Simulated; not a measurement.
Starting structure for a constructed model of the (111) surface of fcc Au, a layer of Nb in place of the third plane (bottom of the slab: a bare face, its two planes held).

```xyz
6
Lattice="2.9396 0.0000 0.0000 -1.4698 2.5458 0.0000 0.0000 0.0000 28.5000" Properties=species:S:1:pos:R:3 pbc="T T T"
Au     0.0000     1.6972     8.0816
Au     1.4698     0.8486    10.4817
Au     0.0000     0.0000    12.8819
Nb     0.0000     1.6972    15.4501
Au     1.4698     0.8486    18.0183
Au     0.0000     0.0000    20.4184
```

Method: PBE (plane waves to 420 eV, PAW).

Slab: 6 atoms, 12.3 Å thick at the start; k 15x15x1, smearing 0.1 eV, dipole-corrected; 2 atoms held, the rest relaxed; symmetry of the start imposed; no spin, no spin-orbit, no U. Held atoms (counted from 1): 1, 2.

Question: Which atoms move most when this structure relaxes, how far, and what energy is gained?

Answer: the energy falls by 0.24 eV. In PBE it is, or lies within 0.01 eV a 1x1 cell of, the lowest of the 2 structures of its composition computed so far; larger cells were not tried. Moves over a fifth of the largest (Å, atoms counted from 1):

```json
[
 {"atom": "Au5", "Δx": "0.00", "Δy": "0.00", "Δz": "-0.42"},
 {"atom": "Au6", "Δx": "0.00", "Δy": "0.00", "Δz": "-0.37"},
 {"atom": "Nb4", "Δx": "0.00", "Δy": "0.00", "Δz": "-0.18"}
]
```

Path of the relaxation:

```csv
step,E − E_final (eV),largest force component (eV/Å)
1,0.236,1.004
2,0.050,0.241
3,0.008,0.096
4,0.000,0.023
5,0.000,0.005
```
